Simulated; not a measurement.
System: hexagonal WC. Method: r²SCAN (PAW).

Run with plane-wave cutoff 600 eV, 24×24×22 k mesh (along the axes of the cell as run), Fermi–Dirac smearing of width 0.055 eV, no spin polarisation, scalar-relativistic PAW data made under PBE.

Computed at the level's own relaxed cell.

Elastic tensor (GPa, Voigt notation, ions relaxed):

```
  738.6   236.9   174.8     0.0     0.0     0.0
  236.9   738.6   174.8     0.0     0.0     0.0
  174.8   174.8   993.1     0.0     0.0     0.0
    0.0     0.0     0.0   316.1     0.0     0.0
    0.0     0.0     0.0     0.0   316.1     0.0
    0.0     0.0     0.0     0.0     0.0   250.9
```

Problem. Work out the Voigt, Reuss and Hill averages of the bulk and shear moduli, Young's modulus and Poisson's ratio from the printed constants.

Solution. K_V = [C11 + C22 + C33 + 2(C12 + C13 + C23)]/9 = [2470.3 + 2 × 586.5]/9 = 404.8 GPa. G_V = [2470.3 − 586.5 + 3 × 883.1]/15 = 302.2 GPa. From the compliances S = C⁻¹, K_R = 401.2 and G_R = 294.5 GPa. Hill means: K = 403.0, G = 298.4 GPa. E = 9KG/(3K + G) = 718 GPa, ν = (3K − 2G)/(6K + 2G) = 0.20, K/G = 1.35.

Spin–orbit coupling is not included.

Computed values are for the static lattice.
